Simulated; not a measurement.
# Response to strain in CdGa2Te4

The reference is CdGa2Te4 (space group I-4, No. 82; a = 6.105 Å, c = 11.788 Å). Axes: x, y, z lie along a, b, c of the conventional cell.

Strains are applied to the cell and any free atomic positions relax; under biaxial strain the out-of-plane vector relaxes too.

Calculations: Kohn–Sham DFT with the PBEsol functional, run with PAW and 420 eV plane waves, no SOC.

```csv
"biaxial strain, plane normal [001], relaxed out of plane (%)",band gap (eV)
-3,0.89
-2.25,0.95
-1.5,1.02
-0.75,?
0,1.13
```

Task: Fit E_g = E₀ + Dε (ε in %) to the rows shown and predict the withheld row.

Result: Least squares on the printed values gives E₀ = 1.13 eV, D = 80.4 meV per % of strain (largest residual 0.01 eV); this predicts 1.07 eV, and the run gives 1.08 eV, in agreement.

With Te present, leaving out spin-orbit coupling can change the band edges. Stability against distortions was not tested.
